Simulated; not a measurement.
**Ag2O, response to strain**

Start from Ag₂O (space group Pn-3m, No. 224).

```
Ag2O
1.0
    4.81239     0.00000     0.00000
    0.00000     4.81239     0.00000
    0.00000     0.00000     4.81239
Ag O
4 2
Direct
  0.75000   0.25000   0.75000
  0.25000   0.75000   0.75000
  0.75000   0.75000   0.25000
  0.25000   0.25000   0.25000
  0.00000   0.00000   0.00000
  0.50000   0.50000   0.50000
```

Strains are applied to the cell and any free atomic positions relax.

The values are results of plane-wave PAW DFT at the PBE level (unnamed code 420 eV), spin-orbit coupling left out, not measurements.

Notes on the quantities. energy relative to the base: free energy F.

```
variant                   energy relative to the base  volume per atom  pressure
------------------------  ---------------------------  ---------------  --------
base                                       0 meV/atom         18.58 Å³   0.0 GPa
isotropic strain +0.60 %                +1.3 meV/atom         18.91 Å³  -1.2 GPa
isotropic strain +1.20 %                +5.0 meV/atom         19.25 Å³  -2.3 GPa
isotropic strain +1.80 %                 +11 meV/atom         19.60 Å³  -3.3 GPa
isotropic strain +2.40 %                 +19 meV/atom         19.94 Å³  -4.1 GPa
isotropic strain +3.00 %                 +29 meV/atom         20.30 Å³  -4.9 GPa
```

The mesh was chosen for an insulator and is coarse for the gapless case. Stability against distortions was not tested. No Hubbard U is applied, and correlation can decide whether such a compound is a metal. All final runs are without spin polarisation.
